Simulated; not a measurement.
An input for TiSe2 alone, frozen as in the stack (TiSe2 octahedral (1T)):

Input:
```yaml
crystal:
  lattice:
    - [3.48297305, 0.0, 0.0]
    - [-1.741486525, 3.016343142, 0.0]
    - [0.0, 0.0, 27.82]
  atoms:
    - { symbol: Se, position: [0.666666667, 0.333333333, 0.312275366] }
    - { symbol: Ti, position: [0.0, 0.0, 0.368708554] }
    - { symbol: Se, position: [0.333333333, 0.666666667, 0.424557786] }
  symmetry: { detect: true }
basis:
  ecutwfc: 500
  ecutrho_ratio: 4
  xc_grid: 4
kpoints:
  mp_grid: { grid: [15, 15, 1] }
hamiltonian:
  xc: r2scan
  dispersion: none
  pseudopotentials: { kind: paw }
scf:
  n_extra_bands: 15
  occupations: { method: fermi_dirac, width: 0.05 }
  convergence: { dr2_threshold: 0.000000001 }
output:
  eigenvalues: true
efield:
  axis: 3
  dipole_correction: true
```

Level of theory: r2SCAN (plane waves to 500 eV, PAW). No spin–orbit coupling; the runs are not spin-polarised. Its k-point mesh 15×15×1, Fermi–Dirac width 0.05 eV. A dipole correction is on.

**Question.** What does the end of the output print (band table and long remarks left out, numbers rounded to eight decimals)?

**Answer.** 
```
SCF converged after 12 iterations
an eigenvalue changed by more than its tolerance at an iteration that met the thresholds in force, so the SCF went on 2 times, its first undamped step at …
Free energy (F): -13464.438525 eV
Harris-Foulkes:  -13464.438525 eV  (|F-HF|=4.00e-11)
Internal energy: -13464.432038 eV  (E = F + TS)
E sigma→0 (E₀):  -13464.435282 eV
Entropy (-TS):   -0.006487 eV (-2.162 meV/atom)
Fermi energy:    -2.077960 eV
Dipole field:    D = 0.001109 V/Å  (p = 0.001791 e·Å, saw-weighted, corrected)
Work function:   Φ+ = 5.3893 eV   Φ− = 5.4201 eV
Levels:          The Fermi level and band energies are counted from a zero that moves with the ramp; work functions are not
--- Per-component energies (eV) ---
  E_band       = -1473.831991
  E_kinetic    = 510.534956
  E_local      = -58025.859523  (includes V_loc(G=0)·N_el)
  E_nonlocal   = -1185.410459
  E_hartree    = 28658.593289
  E_xc         = -290.968162
  E_vxc        = -346.326155  (∫ρ·V_xc dr)
  E_paw        = -4905.227505  (= ΣΔE_a)
  E_vpaw       = 236.319721  (= ΣTr[D̂ρ^β])
  E_aug_tail   = -0.000328  (compensation charges beyond the density's cutoff)
  E_vtau       = 19.723999  (kinetic-family band-sum trace: ∫τ·v_τ [+ j·A + Jᵃ·Aᵃ] dr)
  E_efield     = 0.000001  (sawtooth field / dipole correction)
  E_vefield    = -0.000106  (∫n·V_field dr)
  E_ewald      = 21777.688690
  E_core_change = -3.782998  (= ΣΔE_core)
  E_smearing   = -0.006487  (= −TS)
  E_closure    = 0.000000  (closes the sum)
  Σ components = -13464.438525   (vs F -13464.438525, Δ=0.00e0)
```

Cost: about 40 core-seconds (a rough figure).
